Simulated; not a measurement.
We consider cubic perovskite BaMoO3, described by r²SCAN (plane waves, PAW).

Settings: plane-wave cutoff 560 eV, 14×14×14 k mesh, Fermi–Dirac smearing 0.05 eV, no spin polarisation, scalar-relativistic PAW data made under PBE.

Energies at three volumes about the minimum:

| V (Å³/atom) | E − E_lowest (meV/atom) |
|---|---|
| 12.907 | 3.31 |
| 13.171 | 0.00 |
| 13.434 | 3.07 |

### Question
Fit a parabola by hand: where is the minimum, what lattice constant follows, and what is the bulk modulus?

### Answer
Slopes: (0.00 − 3.31)/(13.171 − 12.907) = -12.538 and (3.07 − 0.00)/(13.434 − 13.171) = 11.673 meV/Å³. Curvature E″ = 2 × (11.673 − (-12.538))/(13.434 − 12.907) = 91.882 meV/Å⁶. From the middle of the first interval, the slope vanishes at V0 = 13.0390 − (-12.538)/91.882 = 13.175 Å³/atom. B = V0 E″ = 13.175 × 91.882 meV/Å³ × 0.1602 GPa per meV/Å³ = 194 GPa. With 5 atoms in the cube, a = (5 × 13.175)^(1/3) = 4.039 Å. The full Birch–Murnaghan fit to all volumes gives V0 = 13.171 Å³/atom and B0 = 194 GPa.

Note: the run has no spin polarisation, so it can have missed a magnetic state; the relaxation could not lower the start's symmetry, so the cell can be a saddle point above a distorted one; functionals without U or exact exchange can leave correlated insulators metallic, so the missing gap need not be real.

The program is an electronic-structure code.
